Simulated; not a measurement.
The parent structure is Au in the fcc (Cu type) structure (space group Fm-3m, No. 225; a = 4.083 Å).

The other end (x = 1) is Cu in the fcc (Cu type) structure (space group Fm-3m, No. 225): 11.32 Å³/atom, gap zero.

All numbers come from PBEsol (PAW; 420 eV plane waves; no spin-orbit coupling).

For the base:

| Quantity | Result |
|---|---|
| Shortest interatomic distance | 2.887 Å |
| Band gap | zero |

Perturbation: a fraction x = 0.5 of the Au sites is given to Cu, ordered in a cell of 4 atoms (starting symmetry I4_1/amd) and fully relaxed.

Tabulated Pauling electronegativity and covalent radius: Au 2.54, 1.36 Å; Cu 1.90, 1.32 Å.

Starting cell:

```
CELL_PARAMETERS angstrom
      0.00000    -3.84119     0.00000
      0.00000     0.00000    -3.84119
      3.84119     1.92059     1.92059
ATOMIC_POSITIONS crystal
  Cu 0.00000 0.00000 0.00000
  Au 0.50000 0.50000 0.00000
  Au 0.75000 0.25000 0.50000
  Cu 0.25000 0.75000 0.50000
```

### Question
Estimate the effect on the mixing energy.

### Answer
The mixing energy comes out as -0.03 eV/atom (to 0.01 eV only: unlike meshes or grids).

### Question
What does the calculation give for the shortest interatomic distance after the change?

### Answer
The shortest interatomic distance falls by 0.2127 Å, from 2.887 Å to 2.675 Å.

### Question
How does this affect the band gap?

### Answer
The band gap stays zero.

Each cell is one ordered arrangement of few atoms, which overstates ordering effects compared with a random alloy. Whether these cells are dynamically stable was not tested. The final runs are not spin-polarised.
